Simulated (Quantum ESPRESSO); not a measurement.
A user runs Quantum ESPRESSO on BN (F-43m, 2 atoms in the cell) and asks whether the run is sound. The aim is a self-consistent single point with DFT, PBEsol, plane waves, GBRV 1.5 ultrasoft (PBESOL) pseudopotentials.

Cell that was meant: a = 2.5640 Å, b = 2.5640 Å, c = 2.5640 Å, α = 60.00°, β = 60.00°, γ = 60.00°.

Part of the input:

```fortran
    ibrav = 0
    nat = 2
    ntyp = 2
    ecutwfc = 12
    ecutrho = 60
    occupations = 'smearing'
    smearing = 'gaussian'
    degauss = 0.000734986
```

Output, abridged:

```
     Message from routine setup:
     using ibrav=0 with symmetry is DISCOURAGED, use correct ibrav instead
     G-vector sticks info
   [... lines left out ...]
         2        N      tau(   2) = (   1.0606602   1.0606602   1.0606602  )

     number of k points=   145  Gaussian smearing, width (Ry)=  0.0007

     Number of k-points >= 100: set verbosity='high' to print them.

     Dense  grid:      609 G-vectors     FFT dimensions: (  12,  12,  12)

     Smooth grid:      459 G-vectors     FFT dimensions: (  12,  12,  12)

     Initial potential from superposition of free atoms

     starting charge       7.9997, renormalised to       8.0000
     Self-consistent Calculation

     iteration #  1     ecut=    12.00 Ry     beta= 0.50

     total energy              =     -25.62924910 Ry
     estimated scf accuracy    <       0.13388948 Ry

     iteration #  2     ecut=    12.00 Ry     beta= 0.50

     total energy              =     -25.62630389 Ry
     estimated scf accuracy    <       0.02940486 Ry

     iteration #  3     ecut=    12.00 Ry     beta= 0.50

     total energy              =     -25.62623708 Ry
     estimated scf accuracy    <       0.00094690 Ry

   [... 4 blocks of this kind left out ...]

     iteration #  8     ecut=    12.00 Ry     beta= 0.50

     total energy              =     -25.62625367 Ry
     estimated scf accuracy    <          1.3E-10 Ry

     iteration #  9     ecut=    12.00 Ry     beta= 0.50
     End of self-consistent calculation

     Number of k-points >= 100: set verbosity='high' to print the bands.

     the Fermi energy is    13.1930 ev

!    total energy              =     -25.62625368 Ry
     estimated scf accuracy    <          1.2E-13 Ry
     smearing contrib. (-TS)   =      -0.00000000 Ry
     internal energy E=F+TS    =     -25.62625368 Ry

     convergence has been achieved in   9 iterations

     Forces acting on atoms (cartesian axes, Ry/au):

     atom    1 type  1   force =     0.00000000    0.00000000    0.00000000
     atom    2 type  2   force =    -0.00000000    0.00000000    0.00000000

     Total force =     0.000000     Total SCF correction =     0.000000

          total   stress  (Ry/bohr**3)                   (kbar)     P=    -2370.59
  -0.01611495  -0.00000000  -0.00000000        -2370.59       -0.00       -0.00
  -0.00000000  -0.01611495   0.00000000           -0.00    -2370.59        0.00
  -0.00000000  -0.00000000  -0.01611495           -0.00       -0.00    -2370.59

   JOB DONE.
```

### Question
Is this run sound? If not, what is wrong?

### Answer
The run is not sound. The fault is a basis or grid far too coarse for these potentials. Far below the cutoff that the potentials were made for, the basis cannot represent the orbitals near the nuclei, and energies, forces and above all the stress go wrong. To fix it, restore the cutoff that the potentials need and check convergence. The run converged in 9 iterations without an error; against the sound input the free energy goes up by 6.95 eV/atom, the pressure goes from -5.80 to -237.1 GPa and the gap on the mesh goes from 4.275 to 3.121 eV.

The sound input it was made from differs as follows (other fixes are possible):
```diff
-    ecutwfc = 12
-    ecutrho = 60
+    ecutwfc = 40
+    ecutrho = 200
```

With that input, the run converged in 9 iterations: free energy E − TS -362.5621 eV; top of the valence band (on the code's own zero) 10.98 eV; gap on the k-point mesh 4.28 eV; pressure -5.80 GPa (DFT, PBEsol, plane waves, GBRV 1.5 ultrasoft (PBESOL) pseudopotentials).

On the sound input: the starting cell comes from a database of computed structures (which also holds hypothetical and non-ambient phases and stackings), without a prior relaxation at this level. With a pressure of about -6 GPa the cell is away from its equilibrium volume at this level.
